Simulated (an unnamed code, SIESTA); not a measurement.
# One structure in several programs: WS2 (R3m, 3 atoms in the cell)

Self-consistent single point.

```xyz
3
Lattice="1.5924 0.9194 6.4898 -1.5924 0.9194 6.4898 0.0000 -1.8388 6.4898" Properties=species:S:1:pos:R:3 pbc="T T T"
W      0.0000     0.0000     0.0130
S      0.0000     0.0000     8.0625
S      0.0000     0.0000     4.9437
```

Shared settings, as the unnamed code writes them: kpoints.mp_grid.grid = 8 8 8; magnetization.spin_orbit = true; scf.occupations.method = fixed. Potentials and cutoffs stand in the table.

```
code                                                                                                                                                               model  pressure (GPa)  largest force (eV/Å)       cutoff
------  ----------------------------------------------------------------------------------------------------------------------------------------------------------------  --------------  --------------------  -----------
SIESTA  GGA PBEsol with spin-orbit coupling, numerical atomic orbitals DZP, PseudoDojo PBEsol fully relativistic norm-conserving potentials (rewritten from UPF to PSML)               –                 0.160  grid 350 Ry
unnamed                                                                                                 PBEsol with spin-orbit coupling, default PAW files made with PBE           -2.94                 0.119       420 eV
```

Size of the force on each atom (eV/Å): Sizes of forces hide their directions.

```json
[
 {"code": "SIESTA", "W1": "0.006", "S2": "0.160", "S3": "0.152"},
 {"code": "unnamed code", "W1": "0.005", "S2": "0.119", "S3": "0.114"}
]
```

A dash marks a value that a program does not give, or that is left out as unsure.

The spread over the programs that give each value: largest force within 0.041 eV/Å in size only. The force on each atom points in opposite directions along the stacking axis in the two programs, so they disagree on which way the atoms would move.

SIESTA uses small atom-centred bases, whose incompleteness enters pressures, forces and empty levels differently from a plane-wave cutoff.

This mesh misses zone-boundary points where a band edge of such crystals can lie, so no gaps are given.

The starting cell comes from a database of computed structures (which also holds hypothetical and non-ambient phases and stackings), without a prior relaxation at this level.

Left out of this page: FLEUR (not drawn, or without a comparable value).

Keys are those of the unnamed code.
